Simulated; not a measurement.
Output of an unnamed-code run (abridged):

```
WARN dft: RAYON_NUM_THREADS=1 ignored (pool sized by the plan → 1); use --threads N
Pseudopotentials: kind: paw
Pseudopotential: Si, paw, valence charge 4
Pseudopotential: O, paw, valence charge 6
Crystal: 6 atoms, lattice volume = 45.512 Å³
Basis set: ecut = 420 eV, 889 PW (Γ), exchange–correlation on 60×60×36 points (8 copies of the dense FFT grid, shifted against one another)
Bands: 22, of which v1, the nominal top of the filled ones, is band 16 counted from 1 (15 counted from 0)
Symmetry: 16 space group operations
Space group: P42/mnm (ITA 136), of the structure as read, at distance tolerance 3.6e-5 Å
k-points: 60 of 768
Initial density: superposition of atomic densities (chi_scale 0.1, normalization cell, long waves kept (reshape's long-wave potential 0.00 eV rms))
Initial wavefunctions: pseudopotential atomic-orbital guess
Eigensolver: davidson
Functional: x = pbe(κ = 0.804, μ = 0.2195149727645171), c = pbe(β = 0.06672455060314922)
SCF iter   1: F=—  HF=-3549.207618 eV  |F-HF|=—  |Δ(HF+E_count)|=         —  Δρ=1.54e-1  dr2=8.55e0  ethr=3.10e-3  ⟨swp⟩=4.2  Hψ=5953  notcnv=0  defer=238
all-band conjugate gradients solve this SCF's bands
preconditioner: auto → none
SCF iter   2: F=—  HF=-3546.983052 eV  |F-HF|=—  |Δ(HF+E_count)|=    2.22e0  Δρ=6.51e-2  dr2=6.89e-1  ethr=3.10e-3  ⟨swp⟩=3.5  Hψ=3464  notcnv=0  defer=234
SCF iter   3: F=—  HF=-3546.853482 eV  |F-HF|=—  |Δ(HF+E_count)|=   1.30e-1  Δρ=2.38e-2  dr2=9.25e-2  ethr=2.15e-3  ⟨swp⟩=2.6  Hψ=2480  notcnv=0  defer=234
SCF iter   4: F=—  HF=-3546.884353 eV  |F-HF|=—  |Δ(HF+E_count)|=   3.09e-2  Δρ=2.00e-3  dr2=7.11e-4  ethr=2.89e-4  ⟨swp⟩=2.1  Hψ=1499  notcnv=0  defer=240
SCF iter   5: F=—  HF=-3546.884960 eV  |F-HF|=—  |Δ(HF+E_count)|=   6.06e-4  Δρ=2.57e-4  dr2=8.16e-6  ethr=2.22e-6  ⟨swp⟩=2.0  Hψ=2241  notcnv=0  defer=240
SCF iter   6: F=—  HF=-3546.884826 eV  |F-HF|=—  |Δ(HF+E_count)|=   1.34e-4  Δρ=2.66e-5  dr2=3.28e-7  ethr=2.55e-8  ⟨swp⟩=2.0  Hψ=2208  notcnv=0  defer=109
SCF iter   7: F=-3546.884825 eV  HF=-3546.884825 eV  |F-HF|=1.58e-9  |Δ(HF+E_count)|=   1.07e-7  Δρ=3.85e-6  dr2=3.85e-9  ethr=3.13e-10  ⟨swp⟩=11.7  Hψ=7674  notcnv=0
SCF 1 converged in 7 iterations: F = -3546.884825 eV  dr2 = 3.85e-9
SCF converged after 7 iterations
Free energy (F): -3546.884825 eV
Harris-Foulkes:  -3546.884825 eV  (|F-HF|=1.58e-9)
Internal energy: -3546.884825 eV  (E = F + TS)
E sigma→0 (E₀):  -3546.884825 eV
Fermi energy:    10.821898 eV
--- Per-component energies (eV) ---
  E_band       = 73.493017
  E_kinetic    = 792.837923
  E_local      = -1191.011730  (includes V_loc(G=0)·N_el)
  E_nonlocal   = 251.196708
  E_hartree    = 437.889122
  E_xc         = -406.768494
  E_vxc        = -471.827835  (∫ρ·V_xc dr)
  E_paw        = -1679.369458  (= ΣΔE_a)
  E_vpaw       = -183.482572  (= ΣTr[D̂ρ^β])
  E_aug_tail   = 0.003201  (compensation charges beyond the density's cutoff)
  E_ewald      = -1751.662097
  E_smearing   = -0.000000  (= −TS)
  E_closure    = 0.000000  (closes the sum)
  Σ components = -3546.884825   (vs F -3546.884825, Δ=0.00e0)
--- Forces (eV/Å), atoms counted from 1 ---
  atom   1  Si    -0.00000000     0.00000000     0.00000000
  atom   2  Si    -0.00000000     0.00000000     0.00000000
  atom   3  O      0.29655229     0.29655229     0.00000000
  atom   4  O     -0.29655229    -0.29655229     0.00000000
  atom   5  O     -0.29655229     0.29655229     0.00000000
  atom   6  O      0.29655229    -0.29655229     0.00000000
  max |Σ_I F_I| component: 1.67e-16 eV/Å
--- Stress (GPa, compression-positive) ---
       18.392628       0.000000       0.000000
        0.000000      18.392628       0.000000
        0.000000       0.000000      22.286662
  P = ⅓ Tr σ = 19.6906 GPa (196.906 kbar)
  The stress holds the Pulay correction. Without it, at fixed plane waves, as pw.x and ABINIT print it: P = 19.1166 GPa
--- Band table (eV; the first three rows and the last of 60) ---
  k-point 0: bands = ["-11.8364", "-8.4233", "-8.1555", "-7.7202", "0.0162", "4.1513", "4.2863", "4.7132", "5.4009", "5.8947", "7.5786", "7.6302", "8.2716", "9.8526", "9.9633", "10.8219", "17.2040", "17.9745", "19.7573", "19.8866", "22.2167", "23.1967"]
  k-point 1: bands = ["-11.6479", "-8.3359", "-8.0563", "-7.6854", "0.0931", "4.1655", "4.4557", "4.9009", "4.9673", "5.6462", "7.0034", "7.0154", "7.6424", "9.7578", "9.8294", "10.6693", "17.8026", "18.9596", "20.5301", "20.6689", "21.6630", "23.8001"]
  k-point 2: bands = ["-11.2818", "-8.2033", "-7.8762", "-7.6360", "0.2103", "3.9181", "4.5219", "4.7692", "5.2436", "5.2558", "6.1059", "6.1444", "6.8587", "9.5065", "9.5473", "10.3356", "18.5777", "20.4356", "21.3387", "21.7532", "21.8897", "24.4937"]
  k-point 59: bands = ["-8.8369", "-8.8021", "-7.5617", "-7.5427", "0.0662", "0.1566", "2.6413", "2.6776", "5.5225", "6.2212", "6.3601", "7.0085", "8.9550", "9.0125", "9.2304", "9.3506", "18.5623", "18.5848", "22.1241", "22.1668", "22.7756", "22.9129"]
```

The structure:

```
CELL_PARAMETERS angstrom
      4.15105     0.00000     0.00000
      0.00000     4.15105     0.00000
      0.00000     0.00000     2.64124
ATOMIC_POSITIONS crystal
  Si 0.50000 0.50000 0.50000
  Si 0.00000 0.00000 0.00000
  O  0.69316 0.69316 0.00000
  O  0.30684 0.30684 0.00000
  O  0.80684 0.19316 0.50000
  O  0.19316 0.80684 0.50000
```

Problem. Write an input that gives this output.

Solution. Other spellings and defaults could give the same log, and not every line can be read from it. The input that was run (DFT, PBE, plane waves, PAW files):

Unnamed-code input:
```yaml
# SiO2
crystal:
  lattice:
    - [4.15104700, 0.00000000, 0.00000000]
    - [0.00000000, 4.15104700, 0.00000000]
    - [0.00000000, 0.00000000, 2.64123600]
  atoms:
    - { symbol: Si, position: [0.50000000, 0.50000000, 0.50000000] }
    - { symbol: Si, position: [0.00000000, 0.00000000, 0.00000000] }
    - { symbol: O, position: [0.69316000, 0.69316000, 0.00000000] }
    - { symbol: O, position: [0.30684000, 0.30684000, 0.00000000] }
    - { symbol: O, position: [0.80684000, 0.19316000, 0.50000000] }
    - { symbol: O, position: [0.19316000, 0.80684000, 0.50000000] }
basis:
  ecutwfc: 420.0
kpoints:
  mp_grid: { grid: [8, 8, 12], shift: [0.5, 0.5, 0.5] }
hamiltonian:
  xc: pbe
  pseudopotentials: { paw: { folder: ./paw }, kind: paw }
scf:
  occupations: { method: fixed }
output:
  forces: true
  eigenvalues: true
  stress: true
```

The starting cell comes from a database of computed structures (which also holds hypothetical and non-ambient phases and stackings), without a prior relaxation at this level. Its lattice was rescaled by a random factor within 2.5 % of one. With a pressure of about 20 GPa the cell is away from its equilibrium volume at this level. The unnamed code's pressure includes its estimate of the finite-basis (Pulay) stress. Without the estimate this run gives 19.12 GPa. Another mesh or the band path of this cell gives a smaller gap than the 6.38 eV between bands 16 and 17 at k-point 0 of the log, so the gap is not converged in the mesh.

The unnamed code is a first-principles code.
